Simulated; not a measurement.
Cost and result by functional for the adsorption energy of SiH3 on the 1x1 (110) surface of bcc W, one in a 2x2 cell, started at the site 'top W', in the program (plane waves, PAW). Single points on the PBE structure, on one kind of machine; costs are rough ratios of the slab run's core time (references not counted) to the cheapest single point. r2SCAN's cost holds its higher cutoff (500 against 420 eV). Differences are taken against r2SCAN for comparison alone: no measured value is at hand, so the table doesn't rank accuracy.

Slab: 20 atoms, 6.6 Å thick at the start under the adsorbate (thin: gaps and levels are the slab's own); k 6x6x1, smearing 0.1 eV, dipole-corrected; 8 atoms held, the rest relaxed; no symmetry held; spin-polarised, no spin-orbit, no U, no dispersion correction. The starting moment vanished. At the end it is bonded to 3 W. In PBE it is, or lies within 0.03 eV of, the lowest of the starts that converged. These notes are the PBE run's. r2SCAN: The program's check for a lower electronic state was not made. Adsorption energies are against SiH4(g) − ½ H2(g). A negative adsorption energy means that the adsorbate is more stable on the surface than in its reference.

```
functional                     relative cost  adsorption energy (eV)  less r2SCAN (eV)
-----------------------------  -------------  ----------------------  ----------------
RPBE                                       1                   -1.94              0.62
r2SCAN                                     2                   -2.55              0.00
PBE (the relaxed run's value)              –                   -2.32              0.23
```

The values span 0.62 eV, while the single points' costs differ by a factor of roughly 2. Differences are of unrounded values.

The program is a first-principles code.
